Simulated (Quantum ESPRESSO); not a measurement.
## Input and output of a self-consistent single point for Sr₃In (Fm-3m, 4 atoms in the cell) (Quantum ESPRESSO)

Computed with PBEsol, GBRV 1.5 ultrasoft (PBESOL) pseudopotentials (plane waves; Quantum ESPRESSO).

Input as run:

```fortran
&control
    calculation = 'scf',
    prefix = 'pwscf',
    outdir = './tmp/',
    pseudo_dir = './',
    tprnfor = .true.,
    tstress = .true.,
/
&system
    ibrav = 0,
    nat = 4,
    ntyp = 2,
    ecutwfc = 40,
    ecutrho = 200,
    occupations = 'smearing',
    smearing = 'fermi-dirac',
    degauss = 0.0073499,
/
&electrons
    conv_thr = 1.0d-10,
/
ATOMIC_SPECIES
Sr    87.6200  sr_pbesol_v1.uspp.F.UPF
In   114.8180  in_pbesol_v1.4.uspp.F.UPF
ATOMIC_POSITIONS crystal
Sr    0.75000000    0.75000000    0.75000000
Sr    0.25000000    0.25000000    0.25000000
Sr    0.50000000    0.50000000    0.50000000
In    0.00000000    0.00000000    0.00000000
K_POINTS automatic
7 7 7  0 0 0
CELL_PARAMETERS angstrom
   0.00000000     4.33444500     4.33444500
   4.33444500     0.00000000     4.33444500
   4.33444500     4.33444500     0.00000000
```

Log, with long lists cut:

```
     Message from routine setup:
     using ibrav=0 with symmetry is DISCOURAGED, use correct ibrav instead
     G-vector sticks info
     --------------------
     sticks:   dense  smooth     PW     G-vecs:    dense   smooth      PW
     Sum        1843    1483    433                52345    37461    5817

     bravais-lattice index     =            0
     lattice parameter (alat)  =      11.5837  a.u.
     unit-cell volume          =    1099.0744 (a.u.)^3
     number of atoms/cell      =            4
     number of atomic types    =            2
     number of electrons       =        43.00
     number of Kohn-Sham states=           26
     kinetic-energy cutoff     =      40.0000  Ry
     charge density cutoff     =     200.0000  Ry
     scf convergence threshold =      1.0E-10
     mixing beta               =       0.7000
     number of iterations used =            8  plain     mixing
     Exchange-correlation= SLA  PW   PSX  PSC
                           (   1   4  10   8   0   0   0)

     crystal axes: (cart. coord. in units of alat)
               a(1) = (   0.000000   0.707107   0.707107 )
               a(2) = (   0.707107   0.000000   0.707107 )
               a(3) = (   0.707107   0.707107   0.000000 )

     reciprocal axes: (cart. coord. in units 2 pi/alat)
               b(1) = ( -0.707107  0.707107  0.707107 )
               b(2) = (  0.707107 -0.707107  0.707107 )
               b(3) = (  0.707107  0.707107 -0.707107 )

     ./sr_pbesol_v1.uspp.F.UPF
     Pseudo is Ultrasoft + core correction, Zval = 10.0
     Using radial grid of  883 points,  6 beta functions with:
     Q(r) pseudized with  6 coefficients,  rinner =    1.400   1.400   1.400
                                                       1.400   1.400

     ./in_pbesol_v1.4.uspp.F.UPF
     Pseudo is Ultrasoft + core correction, Zval = 13.0
     Using radial grid of  889 points,  6 beta functions with:
     Q(r) pseudized with  6 coefficients,  rinner =    1.400   1.400   1.400
                                                       1.400   1.400

     atomic species   valence    mass     pseudopotential
     Sr               10.00    87.62000     Sr( 1.00)
     In               13.00   114.81800     In( 1.00)

     48 Sym. Ops., with inversion, found

   Cartesian axes

     site n.     atom                  positions (alat units)
         1        Sr     tau(   1) = (   1.0606602   1.0606602   1.0606602  )
         2        Sr     tau(   2) = (   0.3535534   0.3535534   0.3535534  )
         3        Sr     tau(   3) = (   0.7071068   0.7071068   0.7071068  )
         4        In     tau(   4) = (   0.0000000   0.0000000   0.0000000  )

     number of k points=    20  Fermi-Dirac smearing, width (Ry)=  0.0073
                       cart. coord. in units 2pi/alat
        k(    1) = (   0.0000000   0.0000000   0.0000000), wk =   0.0058309
        k(    2) = (   0.1010153   0.1010153  -0.1010153), wk =   0.0466472
        k(    3) = (   0.2020305   0.2020305  -0.2020305), wk =   0.0466472
   [... 17 lines left out ...]

     Dense  grid:    52345 G-vectors     FFT dimensions: (  54,  54,  54)

     Smooth grid:    37461 G-vectors     FFT dimensions: (  48,  48,  48)

     Initial potential from superposition of free atoms

     starting charge      41.4077, renormalised to      43.0000

     negative rho (up, down):  1.945E-01 0.000E+00

     Self-consistent Calculation

     iteration #  1     ecut=    40.00 Ry     beta= 0.70
     Davidson diagonalization with overlap
     ethr =  1.00E-02,  avg # of iterations =  2.0

     negative rho (up, down):  1.871E-01 0.000E+00

     total energy              =    -343.09906461 Ry
     estimated scf accuracy    <       1.10852089 Ry

     iteration #  2     ecut=    40.00 Ry     beta= 0.70
     Davidson diagonalization with overlap
     ethr =  2.58E-03,  avg # of iterations =  3.4

     negative rho (up, down):  1.926E-01 0.000E+00

     total energy              =    -343.35988589 Ry
     estimated scf accuracy    <       0.19544965 Ry

     iteration #  3     ecut=    40.00 Ry     beta= 0.70
     Davidson diagonalization with overlap
     ethr =  4.55E-04,  avg # of iterations =  3.0

     negative rho (up, down):  1.945E-01 0.000E+00

     total energy              =    -343.40461842 Ry
     estimated scf accuracy    <       0.01522979 Ry

   [... 4 blocks of this kind left out ...]

     iteration #  8     ecut=    40.00 Ry     beta= 0.70
     Davidson diagonalization with overlap
     ethr =  1.18E-10,  avg # of iterations =  4.7

     negative rho (up, down):  1.950E-01 0.000E+00

     total energy              =    -343.40820440 Ry
     estimated scf accuracy    <          4.6E-09 Ry

     iteration #  9     ecut=    40.00 Ry     beta= 0.70
     Davidson diagonalization with overlap
     ethr =  1.06E-11,  avg # of iterations =  4.5

     negative rho (up, down):  1.950E-01 0.000E+00

     End of self-consistent calculation

          k = 0.0000 0.0000 0.0000 (  4645 PWs)   bands (ev):

   -29.5842 -29.2263 -29.2179 -11.6616 -11.6616 -11.6616 -11.2999 -11.2999
   -11.2999 -11.1813 -11.1813 -11.1813  -6.9919  -6.9919  -6.9919  -6.9804
    -6.9804   1.3149   6.3847   6.3847   6.3847   6.6160   7.0057   7.0057
     7.9833   7.9833

          k = 0.1010 0.1010-0.1010 (  4705 PWs)   bands (ev):

   -29.5838 -29.2262 -29.2185 -11.6658 -11.6658 -11.6640 -11.2931 -11.2931
   -11.2840 -11.1963 -11.1839 -11.1839  -6.9928  -6.9922  -6.9922  -6.9805
    -6.9805   1.4288   5.5735   6.3171   6.3171   7.1945   7.1945   7.5107
     7.8220   7.9748

   [... 18 blocks of this kind left out ...]

     the Fermi energy is     6.8974 ev

!    total energy              =    -343.40820440 Ry
     estimated scf accuracy    <          7.3E-11 Ry
     smearing contrib. (-TS)   =      -0.00709323 Ry
     internal energy E=F+TS    =    -343.40111118 Ry

     The total energy is F=E-TS. E is the sum of the following terms:
     one-electron contribution =    -119.72557441 Ry
     hartree contribution      =      74.74588564 Ry
     xc contribution           =     -91.52396553 Ry
     ewald contribution        =    -206.89745688 Ry

     convergence has been achieved in   9 iterations

     negative rho (up, down):  1.950E-01 0.000E+00

     Forces acting on atoms (cartesian axes, Ry/au):

     atom    1 type  1   force =    -0.00000000   -0.00000000    0.00000000
   [... zero for the other atoms too ...]

     Total force =     0.000000     Total SCF correction =     0.000000

     negative rho (up, down):  1.950E-01 0.000E+00
          total   stress  (Ry/bohr**3)                   (kbar)     P=      -13.11
  -0.00008914  -0.00000000  -0.00000000          -13.11       -0.00       -0.00
  -0.00000000  -0.00008914  -0.00000000           -0.00      -13.11       -0.00
  -0.00000000  -0.00000000  -0.00008914           -0.00       -0.00      -13.11

   JOB DONE.
```

The run converged in 9 iterations.

The starting cell comes from a database of computed structures (which also holds hypothetical and non-ambient phases and stackings), without a prior relaxation at this level.

Cost on one core of a shared machine: roughly 50 s.
